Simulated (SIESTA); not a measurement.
Input and output of a self-consistent single point for a (001) slab of ZrC (cut from a parent of space group no. 225; 8 atoms in the cell) (SIESTA).

Computed with GGA PBE, numerical atomic orbitals DZP, PseudoDojo PBE standard norm-conserving potentials (rewritten from UPF to PSML) in SIESTA 5.4.2.

The change in words: vacuum of 5 angstrom (first run: 14 Å). Reference geometry:
```yaml
crystal:
  lattice:
    - [3.33337, 0.00000, 0.00000]
    - [-3.33337, 3.33337, 0.00000]
    - [0.00000, 0.00000, 21.07120]
  atoms:
    - { symbol: C, position: [0.00000, 0.50000, 0.44407] }
    - { symbol: C, position: [0.00000, 0.00000, 0.33221] }
    - { symbol: C, position: [0.00000, 0.50000, 0.66779] }
    - { symbol: C, position: [0.00000, 0.00000, 0.55593] }
    - { symbol: Zr, position: [0.00000, 0.00000, 0.44407] }
    - { symbol: Zr, position: [0.00000, 0.50000, 0.33221] }
    - { symbol: Zr, position: [0.00000, 0.00000, 0.66779] }
    - { symbol: Zr, position: [0.00000, 0.50000, 0.55593] }
```

Reference input (self-consistent single point, DFT, GGA PBE, numerical atomic orbitals DZP, PseudoDojo PBE standard norm-conserving potentials (rewritten from UPF to PSML)): XC.functional = GGA; XC.authors = PBE; potentials = PseudoDojo PBE standard; PAO.BasisSize = DZP; PAO.EnergyShift = 0.01 Ry; MeshCutoff = 400 Ry; kgrid.MonkhorstPack = 6 6 1; OccupationFunction = FD; ElectronicTemperature = 0.1 eV; MaxSCFIterations = 150; SCF.Mixer.Method = Pulay; SCF.Mixer.Weight = 0.1. This run's input differs from it in these lines:

```diff
@@ -14,3 +14,3 @@
     -3.333372000    3.333372000    0.000000000
-     0.000000000    0.000000000   21.071198000
+     0.000000000    0.000000000   12.071199000
 %endblock LatticeVectors
@@ -18,10 +18,10 @@
 %block AtomicCoordinatesAndAtomicSpecies
-     1.666686000    1.666686000    9.357107967  1
-     0.000000000    0.000000000    6.999999474  1
-     1.666686000    1.666686000   14.071198526  1
-     0.000000000    0.000000000   11.714090033  1
-     0.000000000    0.000000000    9.357107967  2
-     1.666686000    1.666686000    6.999999474  2
-     0.000000000    0.000000000   14.071198526  2
-     1.666686000    1.666686000   11.714090033  2
+     1.666686000    1.666686000    4.857112484  1
+     0.000000000    0.000000000    2.500005669  1
+     1.666686000    1.666686000    9.571193331  1
+     0.000000000    0.000000000    7.214086516  1
+     0.000000000    0.000000000    4.857112484  2
+     1.666686000    1.666686000    2.500005669  2
+     0.000000000    0.000000000    9.571193331  2
+     1.666686000    1.666686000    7.214086516  2
 %endblock AtomicCoordinatesAndAtomicSpecies
```

Output (repeated stretches shortened):

```
        iscf     Eharris(eV)        E_KS(eV)     FreeEng(eV)     dDmax    Ef(eV) dHmax(eV)
   scf:    1    -6079.076320    -6144.294795    -6144.311168  1.778265 -6.359140 12.257344
   scf:    2    -6168.335000    -6157.491013    -6157.511375  0.081820 -5.940722  6.572644
   scf:    3    -6169.281113    -6165.722177    -6165.772124  0.156056 -5.550900  3.819689
   scf:    4    -6116.628772    -6150.182027    -6150.232512  0.153112 -5.683245 16.846511
   scf:    5    -6170.149418    -6166.338167    -6166.387478  0.164104 -5.523708  1.508145
   [... 6 lines left out ...]
   scf:   12    -6166.523894    -6166.523766    -6166.577628  0.001886 -5.557312  0.014354
   scf:   13    -6166.523772    -6166.523771    -6166.577638  0.000769 -5.556187  0.009373
   scf:   14    -6166.523765    -6166.523774    -6166.577655  0.000433 -5.555887  0.001174
   scf:   15    -6166.523775    -6166.523775    -6166.577655  0.000024 -5.555898  0.000347
SCF Convergence by DM+H criterion
max |DM_out - DM_in|         :     0.0000242074
max |H_out - H_in|      (eV) :     0.0003469264
SCF cycle converged after 15 iterations

Using DM_out to compute the final energy and forces

siesta: E_KS(eV) =            -6166.5238

siesta: E_KS - E_eggbox =     -6166.5238

siesta: Atomic forces (eV/Ang):
     1    0.000000    0.000000   -0.566597
     2    0.000000   -0.000000   -0.659041
     3    0.000000    0.000000    0.659041
     4    0.000000    0.000000    0.566597
     5   -0.000000    0.000000    0.123041
     6   -0.000000    0.000000    1.310655
     7   -0.000000    0.000000   -1.310655
     8   -0.000000    0.000000   -0.123041
   Tot   -0.000000    0.000000   -0.000000
   Max    1.310655
   Res    0.455368    sqrt( Sum f_i^2 / 3N )
   Max    1.310655    constrained

   [... lines left out ...]
siesta: FreeEng =     -6166.577655
   [... lines left out ...]
siesta:     0.039519   -0.000186    0.000000
siesta:    -0.000186    0.039524   -0.000000
siesta:     0.000000   -0.000000    0.033622

siesta: Cell volume =        134.127545 Ang**3

siesta: Pressure (static):
siesta:                Solid            Molecule  Units
siesta:          -0.00040903         -0.00031261  Ry/Bohr**3
siesta:          -0.03755533         -0.02870248  eV/Ang**3
siesta:         -60.17026987        -45.98644246  kBar
```

The run converged in 15 iterations. Against the reference run the free energy goes down by 8.9 meV/atom and the largest force goes from 1.281 to 1.311 eV/Å.

The starting cell has typed, rounded lattice constants, without a prior relaxation at this level. The slab is cut from that crystal, and its faces are unrelaxed. Its lattice was rescaled by up to half a per cent. Spin polarisation is off, though cut faces can carry moments; the slab shows no gap. Values carry the incompleteness of an atom-centred basis. Forces in this geometry exceed 1 eV/Å.

Cost on one core of a shared machine: roughly 70 s.
